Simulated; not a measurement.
Start of a relaxation of a bare Al wire along [100], 9 atoms a period:

```xyz
9
Lattice="15.5000 0.0000 0.0000 0.0000 15.5000 0.0000 0.0000 0.0000 4.0400" Properties=species:S:1:pos:R:3 pbc="T T T"
Al     5.7300     5.7300     0.0000
Al     5.7300     7.7500     2.0200
Al     5.7300     9.7700     0.0000
Al     7.7500     5.7300     2.0200
Al     7.7500     7.7500     0.0000
Al     7.7500     9.7700     2.0200
Al     9.7700     5.7300     0.0000
Al     9.7700     7.7500     2.0200
Al     9.7700     9.7700     0.0000
```

All values below come from PBE (plane waves to 420 eV, PAW). Mesh 1×1×16. No spin polarisation. It repeats along c; a and b span vacuum. An idealised model, cut from the bulk lattice. Fermi–Dirac width 0.05 eV. Atoms and the period are free.

**Question.** What does it relax into, and how much energy is released?

**Answer.** The free energy falls by 0.438 eV a period.

```xyz
9
Lattice="15.5000 0.0000 0.0000 0.0000 15.5000 0.0000 0.0000 0.0000 3.8112" Properties=species:S:1:pos:R:3 pbc="T T T"
Al     5.8037     5.8037     0.0000
Al     5.6420     7.7500     1.9056
Al     5.8037     9.6963     0.0000
Al     7.7500     5.6420     1.9056
Al     7.7500     7.7500     0.0000
Al     7.7500     9.8580     1.9056
Al     9.6963     5.8037     0.0000
Al     9.8580     7.7500     1.9056
Al     9.6963     9.6963     0.0000
```
